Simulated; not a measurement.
Defect: interstitial H in beta Si3N4, charge state +1. The step: one H atom jumps by itself; the atom moves 1.85 Å along (-0.03, 0.13, 0.50) of the unit cell; the moving atom starts with neighbours N at 1.04; Si at 2.18 Å and ends with N at 1.04; Si at 2.18 Å. DFT values are from the program (plane-wave PAW, 420 eV unless said) in a cell of 84 host sites, spin-restricted, static, with no finite-size correction. The charge state is imposed; whether it is stable for some Fermi level was not computed. Sites that were not tried may lie lower. For the PBE band: the program found a first-order saddle point.

```
Level                                                                      Forward barrier (eV)  Cost of the band or of the saddle's single point
-------------------------------------------------------------------------  --------------------  ------------------------------------------------
CHGNet universal potential (has no charge state), its own band                             1.25                                                 -
PBE, the Γ point alone, band relaxed                                                       1.35                      very roughly 25 core-minutes
PBE, a 2×2×2 k-point mesh shifted by half a step along c, same geometries                  1.32                   around 2.2 core-minutes (rough)
r2SCAN at 500 eV, the Γ point alone, same geometries                                          …                           roughly 90 core-seconds
```

Task: Complete the blanks.

Result: 
- r2SCAN at 500 eV, the Γ point alone, same geometries, Forward barrier (eV): 1.49

The program is a code for electronic structure.
